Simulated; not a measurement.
For SiF₄ (I-43m, No. 217, 5 atoms in the cell), r²SCAN-D4 (PAW) gives:

| Property | Result |
|---|---|
| equilibrium lattice constant a | 5.285 Å |
| cohesive energy | 5.06 eV/atom |

Question: What does PBE0 (plane waves, PAW) give for the same quantities?

Answer: 
- lattice constant a: 5.695 Å (increases by 7.8 %)
- cohesive energy: 4.85 eV/atom (shrinks by 0.21 eV/atom)

Changes are worked out from the printed values.

Unless a cell is named, each level is at its own relaxed cell (r²SCAN-D4 14.76, PBE0 18.47 Å³/atom).

Caveats: the relaxation could not lower the start's symmetry, so the cell can be a saddle point above a distorted one (r²SCAN-D4, PBE0). The program's density-functional and Hartree–Fock values are scalar-relativistic unless marked +SOC, with PAW data made under PBE.
